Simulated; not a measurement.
An input (PBE (PAW, without spin-orbit coupling)):

Input:
```yaml
crystal:
  lattice:
    - [0, 2.9119625493, 2.9119625493]
    - [2.9119625493, 0, 2.9119625493]
    - [2.9119625493, 2.9119625493, 0]
  atoms:
    - { symbol: Mg, position: [0, 0, 0] }
    - { symbol: Te, position: [0.25, 0.25, 0.25] }
basis: { ecutwfc: 420, ecutrho_ratio: 4, xc_grid: 2, fft_grid_basis: typed }
kpoints: { mp_grid: { grid: [9, 9, 9] } }
hamiltonian:
  xc: pbe
  dispersion: none
  pseudopotentials: { kind: paw }
scf: { occupations: { method: fermi_dirac, width: 0.05 } }
relax: { f_tol: 0.01, max_steps: 60, cell: { stress_tol: 0.02, p_target: 30 } }
output: { forces: true, stress: true }
checkpoint: { write: state.ck, write_every: 1000 }
```

**Question.** Which symmetry and how many k-points will the program report, and about how many plane waves at Γ?

**Answer.** Space group F-43m (ITA 216) with 24 operations, k-points 35 of 729, and 941 plane waves at Γ.

Load acts through the strain it causes; cell and atoms are relaxed under it. Whether these cells are dynamically stable was not tested. Tetrahedral semiconductors of this kind turn to denser phases somewhere between about 1 and 50 GPa; those were not computed, so compressed cells here can lie past the real transition. The cell was made from MgTe in the zinc blende structure (space group F-43m, No. 216) by this change: pressure 30 GPa.
